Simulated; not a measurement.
Cell and atoms of amorphous Hf₁₈O₃₇Mg: The frame is taken from the quench, at a set temperature of 300 K (mean kinetic temperature of the stretch 350 K), run with the CHGNet potential and a short-range wall. O atoms were pushed apart under 1.9 Å during the dynamics, to hinder bonds among them. The volume is set by the preparation, not predicted. It is a model cell: composition and starting density were chosen by hand, and all elements were melted together. The stretch lasted under a few ps.

```xyz
56
Lattice="8.9679 0.0000 0.0000 0.0000 8.9679 0.0000 0.0000 0.0000 8.9679" Properties=species:S:1:pos:R:3 pbc="T T T"
Hf     2.1016     6.3463     5.8186
Hf     3.0164     3.5890     4.6482
Hf     3.3581     8.3771     0.5478
Hf     1.0342     0.8731     3.8790
Hf     7.4534     8.3059     6.6587
Hf     0.1345     0.0974     0.9460
Hf     1.0836     1.6428     7.1235
Hf     2.7182     2.5713     1.5202
Hf     4.9343     7.0137     3.8172
Hf     6.2382     3.7027     5.0458
Hf     8.5245     5.1852     7.2593
Hf     5.5429     2.6320     8.2535
Hf     8.3802     3.3881     1.8819
Hf     4.3064     0.5616     5.9838
Hf     6.3929     6.0941     0.6624
Hf     8.0891     6.5126     3.9966
Hf     3.2904     5.1159     8.4624
Hf     6.2371     1.0456     2.2561
O      5.1457     0.2559     3.8692
O      8.8052     0.9267     5.5599
O      5.8609     0.5812     7.2202
O      6.9532     2.3240     0.7455
O      4.4694     6.8095     8.5775
O      1.4867     7.6322     0.7591
O      2.3825     4.6618     1.2495
O      2.1654     0.6441     2.0808
O      6.8200     2.9180     3.2674
O      0.7254     2.2005     0.4566
O      2.7895     0.4888     7.5491
O      4.8039     2.5275     5.8716
O      8.8531     0.1108     7.9630
O      0.5983     3.5511     6.8183
O      7.1725     6.8435     7.8233
O      3.5067     7.7412     5.4553
O      8.4287     1.1343     2.6265
O      5.2780     4.5275     0.3366
O      6.6898     7.6607     4.9238
O      8.8600     5.2778     2.6233
O      6.8063     3.5753     7.1047
O      3.9012     7.2654     2.1587
O      2.2031     5.4401     4.1031
O      1.4256     5.8937     7.7279
O      0.5958     7.8683     3.5131
O      1.2737     2.9109     3.1366
O      7.9840     4.9020     0.3024
O      2.4961     1.5660     5.2713
O      4.5270     0.9631     1.0591
O      0.0601     6.9676     5.8991
O      6.4085     6.2955     2.6706
O      4.0204     3.0937     3.0047
O      3.4869     3.0208     8.5187
O      7.7612     5.0097     5.1769
O      3.0808     4.7067     6.3992
O      7.1463     8.4143     1.1948
O      4.9227     5.0893     4.5114
Mg     1.5985     6.2282     2.3005
```

The numbers are results of PBE, scalar-relativistic without spin-orbit coupling (plane waves to 420 eV, PAW), not measurements. Sampling: the zone centre alone; Fermi-Dirac width 0.02 eV; no spin polarisation.

### Question
What static pressure (without the ions' kinetic part) does the frame have on this sampling and cutoff?

### Answer
1.04 GPa

### Question
Give the DFT forces beside those of the CHGNet potential, and the mean absolute difference of the components.

### Answer

```json
[
 {"atom": "Hf1", "Fx": "-0.60", "Fy": "1.94", "Fz": "0.03", "Fx CHGNet": "-0.79", "Fy CHGNet": "1.74", "Fz CHGNet": "0.07"},
 {"atom": "Hf2", "Fx": "0.40", "Fy": "0.00", "Fz": "-1.53", "Fx CHGNet": "0.40", "Fy CHGNet": "-0.01", "Fz CHGNet": "-1.21"},
 {"atom": "Hf3", "Fx": "0.08", "Fy": "-0.78", "Fz": "0.11", "Fx CHGNet": "0.01", "Fy CHGNet": "-0.60", "Fz CHGNet": "0.09"},
 {"atom": "Hf4", "Fx": "-0.51", "Fy": "-0.21", "Fz": "-0.17", "Fx CHGNet": "-0.51", "Fy CHGNet": "-0.16", "Fz CHGNet": "-0.27"},
 {"atom": "Hf5", "Fx": "1.57", "Fy": "2.17", "Fz": "-0.43", "Fx CHGNet": "1.20", "Fy CHGNet": "1.92", "Fz CHGNet": "-0.68"},
 {"atom": "Hf6", "Fx": "-0.18", "Fy": "0.16", "Fz": "0.89", "Fx CHGNet": "-0.13", "Fy CHGNet": "0.41", "Fz CHGNet": "0.61"},
 {"atom": "Hf7", "Fx": "-0.59", "Fy": "0.05", "Fz": "0.05", "Fx CHGNet": "-0.46", "Fy CHGNet": "-0.20", "Fz CHGNet": "-0.07"},
 {"atom": "Hf8", "Fx": "0.76", "Fy": "1.33", "Fz": "0.02", "Fx CHGNet": "0.39", "Fy CHGNet": "0.99", "Fz CHGNet": "-0.16"},
 {"atom": "Hf9", "Fx": "-1.04", "Fy": "1.00", "Fz": "0.09", "Fx CHGNet": "-0.66", "Fy CHGNet": "1.09", "Fz CHGNet": "0.04"},
 {"atom": "Hf10", "Fx": "0.29", "Fy": "0.45", "Fz": "-0.75", "Fx CHGNet": "0.16", "Fy CHGNet": "0.27", "Fz CHGNet": "-0.71"},
 {"atom": "Hf11", "Fx": "-0.42", "Fy": "-0.75", "Fz": "0.31", "Fx CHGNet": "-0.36", "Fy CHGNet": "-0.55", "Fz CHGNet": "0.11"},
 {"atom": "Hf12", "Fx": "0.26", "Fy": "0.20", "Fz": "1.01", "Fx CHGNet": "0.30", "Fy CHGNet": "0.23", "Fz CHGNet": "0.79"},
 {"atom": "Hf13", "Fx": "1.54", "Fy": "0.29", "Fz": "0.07", "Fx CHGNet": "1.30", "Fy CHGNet": "0.32", "Fz CHGNet": "-0.10"},
 {"atom": "Hf14", "Fx": "-1.59", "Fy": "0.15", "Fz": "-1.34", "Fx CHGNet": "-1.34", "Fy CHGNet": "0.12", "Fz CHGNet": "-1.00"},
 {"atom": "Hf15", "Fx": "-0.24", "Fy": "1.36", "Fz": "-0.84", "Fx CHGNet": "-0.21", "Fy CHGNet": "1.06", "Fz CHGNet": "-0.70"},
 {"atom": "Hf16", "Fx": "1.11", "Fy": "0.75", "Fz": "-1.56", "Fx CHGNet": "1.07", "Fy CHGNet": "0.84", "Fz CHGNet": "-1.14"},
 {"atom": "Hf17", "Fx": "-0.55", "Fy": "-1.45", "Fz": "1.49", "Fx CHGNet": "-0.39", "Fy CHGNet": "-0.93", "Fz CHGNet": "1.16"},
 {"atom": "Hf18", "Fx": "-0.33", "Fy": "-0.48", "Fz": "0.64", "Fx CHGNet": "-0.29", "Fy CHGNet": "-0.58", "Fz CHGNet": "0.46"},
 {"atom": "O19", "Fx": "-0.13", "Fy": "0.47", "Fz": "0.15", "Fx CHGNet": "-0.08", "Fy CHGNet": "0.45", "Fz CHGNet": "0.22"},
 {"atom": "O20", "Fx": "0.46", "Fy": "0.08", "Fz": "0.50", "Fx CHGNet": "0.57", "Fy CHGNet": "0.22", "Fz CHGNet": "0.60"},
 {"atom": "O21", "Fx": "0.32", "Fy": "-0.06", "Fz": "0.35", "Fx CHGNet": "0.23", "Fy CHGNet": "0.07", "Fz CHGNet": "0.42"},
 {"atom": "O22", "Fx": "-0.90", "Fy": "-0.22", "Fz": "-0.44", "Fx CHGNet": "-0.95", "Fy CHGNet": "-0.25", "Fz CHGNet": "-0.26"},
 {"atom": "O23", "Fx": "-0.95", "Fy": "0.99", "Fz": "0.13", "Fx CHGNet": "-0.77", "Fy CHGNet": "0.75", "Fz CHGNet": "0.20"},
 {"atom": "O24", "Fx": "0.21", "Fy": "-0.78", "Fz": "-0.04", "Fx CHGNet": "0.10", "Fy CHGNet": "-0.74", "Fz CHGNet": "0.16"},
 {"atom": "O25", "Fx": "0.01", "Fy": "0.14", "Fz": "-0.84", "Fx CHGNet": "0.14", "Fy CHGNet": "0.02", "Fz CHGNet": "-0.93"},
 {"atom": "O26", "Fx": "-0.10", "Fy": "0.05", "Fz": "-0.22", "Fx CHGNet": "-0.19", "Fy CHGNet": "0.28", "Fz CHGNet": "-0.09"},
 {"atom": "O27", "Fx": "0.44", "Fy": "0.14", "Fz": "0.24", "Fx CHGNet": "0.39", "Fy CHGNet": "0.13", "Fz CHGNet": "0.23"},
 {"atom": "O28", "Fx": "0.32", "Fy": "-0.30", "Fz": "-0.18", "Fx CHGNet": "0.33", "Fy CHGNet": "-0.20", "Fz CHGNet": "-0.01"},
 {"atom": "O29", "Fx": "0.82", "Fy": "-0.54", "Fz": "0.87", "Fx CHGNet": "0.66", "Fy CHGNet": "-0.44", "Fz CHGNet": "0.68"},
 {"atom": "O30", "Fx": "-0.78", "Fy": "0.61", "Fz": "-0.11", "Fx CHGNet": "-0.66", "Fy CHGNet": "0.69", "Fz CHGNet": "-0.28"},
 {"atom": "O31", "Fx": "0.22", "Fy": "1.10", "Fz": "-0.76", "Fx CHGNet": "0.22", "Fy CHGNet": "1.12", "Fz CHGNet": "-0.62"},
 {"atom": "O32", "Fx": "0.59", "Fy": "-1.18", "Fz": "-0.26", "Fx CHGNet": "0.46", "Fy CHGNet": "-1.12", "Fz CHGNet": "-0.13"},
 {"atom": "O33", "Fx": "-0.55", "Fy": "-1.70", "Fz": "0.62", "Fx CHGNet": "-0.32", "Fy CHGNet": "-1.70", "Fz CHGNet": "0.60"},
 {"atom": "O34", "Fx": "0.28", "Fy": "-1.22", "Fz": "-0.48", "Fx CHGNet": "0.30", "Fy CHGNet": "-1.11", "Fz CHGNet": "-0.42"},
 {"atom": "O35", "Fx": "-0.90", "Fy": "0.77", "Fz": "-0.10", "Fx CHGNet": "-0.64", "Fy CHGNet": "0.64", "Fz CHGNet": "-0.12"},
 {"atom": "O36", "Fx": "-0.29", "Fy": "-0.84", "Fz": "-0.71", "Fx CHGNet": "-0.29", "Fy CHGNet": "-0.66", "Fz CHGNet": "-0.62"},
 {"atom": "O37", "Fx": "-1.12", "Fy": "-0.28", "Fz": "0.31", "Fx CHGNet": "-1.07", "Fy CHGNet": "-0.32", "Fz CHGNet": "0.13"},
 {"atom": "O38", "Fx": "-0.48", "Fy": "-0.91", "Fz": "-0.10", "Fx CHGNet": "-0.44", "Fy CHGNet": "-0.78", "Fz CHGNet": "-0.27"},
 {"atom": "O39", "Fx": "0.03", "Fy": "0.66", "Fz": "-0.70", "Fx CHGNet": "-0.10", "Fy CHGNet": "0.51", "Fz CHGNet": "-0.64"},
 {"atom": "O40", "Fx": "-0.39", "Fy": "-0.17", "Fz": "0.45", "Fx CHGNet": "-0.38", "Fy CHGNet": "-0.25", "Fz CHGNet": "0.47"},
 {"atom": "O41", "Fx": "-0.17", "Fy": "-0.31", "Fz": "-0.11", "Fx CHGNet": "-0.05", "Fy CHGNet": "-0.46", "Fz CHGNet": "0.03"},
 {"atom": "O42", "Fx": "0.48", "Fy": "0.26", "Fz": "0.32", "Fx CHGNet": "0.35", "Fy CHGNet": "0.11", "Fz CHGNet": "0.37"},
 {"atom": "O43", "Fx": "0.67", "Fy": "-0.26", "Fz": "-0.41", "Fx CHGNet": "0.48", "Fy CHGNet": "-0.36", "Fz CHGNet": "-0.48"},
 {"atom": "O44", "Fx": "0.18", "Fy": "-0.19", "Fz": "0.53", "Fx CHGNet": "0.18", "Fy CHGNet": "-0.36", "Fz CHGNet": "0.46"},
 {"atom": "O45", "Fx": "0.09", "Fy": "-0.57", "Fz": "0.09", "Fx CHGNet": "0.19", "Fy CHGNet": "-0.54", "Fz CHGNet": "0.04"},
 {"atom": "O46", "Fx": "-0.78", "Fy": "0.76", "Fz": "-0.08", "Fx CHGNet": "-0.74", "Fy CHGNet": "0.87", "Fz CHGNet": "-0.21"},
 {"atom": "O47", "Fx": "0.75", "Fy": "1.29", "Fz": "-0.47", "Fx CHGNet": "0.88", "Fy CHGNet": "1.21", "Fz CHGNet": "-0.38"},
 {"atom": "O48", "Fx": "0.75", "Fy": "-0.42", "Fz": "0.32", "Fx CHGNet": "0.77", "Fy CHGNet": "-0.51", "Fz CHGNet": "0.53"},
 {"atom": "O49", "Fx": "0.58", "Fy": "-0.03", "Fz": "0.16", "Fx CHGNet": "0.42", "Fy CHGNet": "0.02", "Fz CHGNet": "0.11"},
 {"atom": "O50", "Fx": "-0.80", "Fy": "-0.66", "Fz": "0.28", "Fx CHGNet": "-0.61", "Fy CHGNet": "-0.69", "Fz CHGNet": "0.39"},
 {"atom": "O51", "Fx": "0.12", "Fy": "-0.51", "Fz": "-0.21", "Fx CHGNet": "0.18", "Fy CHGNet": "-0.48", "Fz CHGNet": "0.04"},
 {"atom": "O52", "Fx": "-0.28", "Fy": "-1.51", "Fz": "1.41", "Fx CHGNet": "-0.34", "Fy CHGNet": "-1.35", "Fz CHGNet": "1.26"},
 {"atom": "O53", "Fx": "1.09", "Fy": "-0.11", "Fz": "0.36", "Fx CHGNet": "0.97", "Fy CHGNet": "-0.25", "Fz CHGNet": "0.18"},
 {"atom": "O54", "Fx": "-0.32", "Fy": "0.04", "Fz": "0.48", "Fx CHGNet": "-0.31", "Fy CHGNet": "0.13", "Fz CHGNet": "0.45"},
 {"atom": "O55", "Fx": "-0.10", "Fy": "-0.55", "Fz": "0.90", "Fx CHGNet": "-0.11", "Fy CHGNet": "-0.35", "Fz CHGNet": "0.81"},
 {"atom": "Mg56", "Fx": "0.65", "Fy": "-0.22", "Fz": "-0.33", "Fx CHGNet": "0.56", "Fy CHGNet": "-0.25", "Fz CHGNet": "-0.23"}
]
```
(forces in eV/Å)
Mean absolute difference 0.121 eV/Å against an r.m.s. DFT component of 0.70 eV/Å.
